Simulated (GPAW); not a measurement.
**Input and output of a self-consistent single point for Na2S (Fm-3m, 3 atoms in the cell) (GPAW)**

Method of the run: PBE, GPAW PAW datasets PBE (gpaw-data 1.0.1) (plane waves; GPAW).

Input as run:

```python
from ase import Atoms
from ase.units import GPa
from gpaw import GPAW

atoms = Atoms(['Na', 'Na', 'S'],
              cell=[[0.000000, 3.249155, 3.249155],
                    [3.249155, 0.000000, 3.249155],
                    [3.249155, 3.249155, 0.000000]],
              scaled_positions=[[0.250000, 0.250000, 0.250000],
                                [0.750000, 0.750000, 0.750000],
                                [0.000000, 0.000000, 0.000000]],
              pbc=True)

calc = GPAW(mode={'name': 'pw', 'ecut': 850},
            xc='PBE',
            kpts=(5, 5, 5),
            occupations={'name': 'fixed-uniform'},
            nbands=-6,
            convergence={'density': 1e-05, 'bands': -4},
            symmetry={'symmorphic': False, 'tolerance': 0.0005},
            maxiter=150)

atoms.calc = calc

energy = atoms.get_potential_energy()
print('Energy (eV):', round(energy, 6))
forces = atoms.get_forces()
print('Forces (eV/Ang):')
print(forces.round(5))
stress = atoms.get_stress()
print('Stress (GPa, Voigt):', (stress / GPa).round(4))
```

Log, with long lists cut:

```
Input parameters:
  convergence: {bands: -4,
                density: 1e-05}
  kpts: [5 5 5]
  maxiter: 150
  mode: {ecut: 850,
         name: pw}
  nbands: -6
  occupations: {name: fixed-uniform}
  symmetry: {symmorphic: False,
             tolerance: 0.0005}
  xc: PBE

species:
  Na:
    name: Sodium
    Z: 11.0
    valence: 7
    core: 4
    charge: 0.0
    file: Na.PBE.gz

    # Using partial waves for Na as LCAO basis

  S:
    name: Sulfur
    Z: 16.0
    valence: 6
    core: 10
    charge: 0.0
    file: S.PBE.gz

    # Using partial waves for S as LCAO basis

Reference energy: -19694.840893  # eV

Spin-paired calculation

Convergence criteria:
 Maximum [total energy] change in last 3 cyles: 0.0005 eV / valence electron
 Maximum integral of absolute [dens]ity change: 1e-05 electrons / valence electron
 Maximum integral of absolute [eigenst]ate change: 4e-08 eV^2 / valence electron
 Maximum number of scf [iter]ations: 150

Symmetries present (total): 48
Symmetries with fractional translations: 0
125 k-points: 5 x 5 x 5 Monkhorst-Pack grid
10 k-points in the irreducible part of the Brillouin zone
       k-points in crystal coordinates                weights
   0:     0.00000000    0.00000000    0.00000000          1/125
   1:     0.20000000    0.20000000    0.00000000          6/125
   2:     0.20000000    0.20000000    0.20000000          8/125
   [... 7 lines left out ...]

Wave functions: Plane wave expansion
  Cutoff energy: 850.000 eV
  Number of coefficients (min, max): 3837, 3883
  Pulay-stress correction: 0.000000 eV/Ang^3 (de/decut=0.000000)

Occupation numbers: # Uniform distribution of occupation numbers

Eigensolver

Densities:
  Coarse grid: 32*32*32 grid
  Fine grid: 64*64*64 grid
  Total Charge: 0.000000

Density mixing:
  Method: separate
  Backend: pulay
  Linear mixing parameter: 0.05
  old densities: 5
  Damping of long wavelength oscillations: 50

Hamiltonian:
  XC and Coulomb potentials evaluated on a 64*64*64 grid
  External potential:
    NoExternalPotential

XC parameters: PBE with 2 nearest neighbor stencil

Number of atoms: 3
Number of atomic orbitals: 18
Number of bands in calculation: 16
Number of valence electrons: 20
Bands to converge: 12

Density initialized from atomic densities
  16 bands from LCAO basis set

Atomic positions and initial magnetic moments

Positions:
   0 Na     1.624578    1.624578    1.624578    ( 0.0000,  0.0000,  0.0000)
   1 Na     4.873733    4.873733    4.873733    ( 0.0000,  0.0000,  0.0000)
   2 S      0.000000    0.000000    0.000000    ( 0.0000,  0.0000,  0.0000)

Unit cell:
           periodic     x           y           z      points  spacing
  1. axis:    yes    0.000000    3.249155    3.249155    32     0.1172
  2. axis:    yes    3.249155    0.000000    3.249155    32     0.1172
  3. axis:    yes    3.249155    3.249155    0.000000    32     0.1172

  Lengths:   4.594999   4.594999   4.594999
  Angles:   60.000000  60.000000  60.000000

Effective grid spacing dv^(1/3) = 0.1279

     iter     time        total  log10-change:
                         energy   eigst   dens
iter:   1 --:--:--   -10.404154   +0.23
iter:   2 --:--:--   -10.310563   -0.79  -1.14
iter:   3 --:--:--    -9.996582   -1.71  -1.18
iter:   4 --:--:--    -9.990464   -2.33  -1.43
iter:   5 --:--:--    -9.995121c  -2.71  -1.62
iter:   6 --:--:--    -9.994468c  -3.98  -2.63
iter:   7 --:--:--    -9.994288c  -4.91  -2.76
iter:   8 --:--:--    -9.994576c  -4.35  -2.75
iter:   9 --:--:--    -9.994573c  -5.46  -3.28
iter:  10 --:--:--    -9.994551c  -6.12  -3.37
iter:  11 --:--:--    -9.994531c  -5.99  -3.59
iter:  12 --:--:--    -9.994530c  -6.57  -3.89
iter:  13 --:--:--    -9.994530c  -7.64c -4.61
iter:  14 --:--:--    -9.994530c  -7.78c -4.67
iter:  15 --:--:--    -9.994530c  -8.35c -5.06c

Converged after 15 iterations.

Dipole moment: (0.000000, 0.000000, 0.000000) |e|*Ang

Energy contributions relative to reference atoms: (reference = -19694.840893)

Kinetic:        +13.390795
Potential:      -12.319883
External:        +0.000000
XC:             -11.115964
Entropy (-ST):   +0.000000
Local:           +0.050522
SIC:             +0.000000
--------------------------
Free energy:     -9.994530
Extrapolated:    -9.994530

Showing only first 2 kpts
 Kpt  Band  Eigenvalues  Occupancy
  0     8      0.36630    2.00000
  0     9      0.36630    2.00000
  0    10      2.92824    0.00000
  0    11      8.16851    0.00000

  1     8      0.19447    2.00000
  1     9      0.19447    2.00000
  1    10      4.19309    0.00000
  1    11      7.42595    0.00000

Fermi level: 1.64727

Gap: 2.562 eV
Transition (v -> c):
  (s=0, k=0, n=9, [0.00, 0.00, 0.00]) -> (s=0, k=0, n=10, [0.00, 0.00, 0.00])
No difference between direct/indirect transitions
Energy (eV): -9.99453

Forces in eV/Ang:
  0 Na   -0.00000   -0.00000    0.00000
  1 Na    0.00000   -0.00000    0.00000
  2 S     0.00000    0.00000    0.00000

Stress tensor:
    -0.005884     0.000000     0.000000
     0.000000    -0.005884     0.000000
     0.000000     0.000000    -0.005884
Stress (GPa, Voigt): [-0.9428 -0.9428 -0.9428  0.      0.      0.    ]
```

The run converged in 15 iterations. GPAW prints stress with tension positive.

The starting cell comes from a database of computed structures (which also holds hypothetical and non-ambient phases and stackings), without a prior relaxation at this level.
